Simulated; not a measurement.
## Point defect N_O in metastable alpha Ga2O3

These are PBE, PAW (plane waves to 420 eV) values and carry that method's errors. A 2×2×1 supercell of 120 sites was used; the energies come from a 2×2×2 Γ-centred sampling of its zone. Site at the start: the O site. Finite-size correction: monopole term and site-potential alignment. Dielectric constants: PBE linear response of the host. Host gap at this level: 2.40 eV. A cell of this size leaves errors of a few tenths of an eV. PBE underestimates the host's gap, which shifts levels and can delocalise carriers. Spin–orbit coupling is left out. Each state is the lowest found from its start.

Formation energies E_f are given with the Fermi level at the valence-band maximum. Chemical conditions: Ga-rich (Δμ(O) = -2.99 eV, Δμ(N) = -0.88 eV, bounded by wurtzite GaN; only phases computed here count, gases as isolated molecules at 0 K). Reference phases: N: N2 molecule in a box, O: O2 molecule in a box.

Charges from +1 to −1 were run; one beyond them could lie lower near a band edge.

```tsv
charge	moment (μB)	point group	largest move off a lattice site (Å)	image correction with alignment (eV)	E_f, Ga-rich (eV)	above the lowest spin state (eV)
+1*	not spin-polarised	C1	0.95	–	–	0.00
+1	2.0	C2	0.21	0.11	2.42	0.24
0	1.0	C2	0.07	0.00	2.76	0.00
−1	not spin-polarised	C2	0.10	0.11	3.79	0.00
```

* Here the nitrogen has moved towards a neighbouring oxygen (N–O 1.61 Å). So strong a local distortion points to holes held at the defect, in the N–O bond. Whether some of their weight lies in the valence band isn't settled, so no formation energy or level is given for this state.

Point groups are those of the whole cell at tolerances of 0.03 and 0.1 Å ("near" where only the looser one holds); none is given for unsettled states.

Transition levels above the valence-band maximum: ε(0/−1) = 1.03 eV. On the lower envelope of the bound states, inside the gap: (0/−1) at 1.03 eV.

Flagged in the runs: a host whose relaxation on this sampling wasn't shown to rest, a strain field that reaches the edge of the cell.
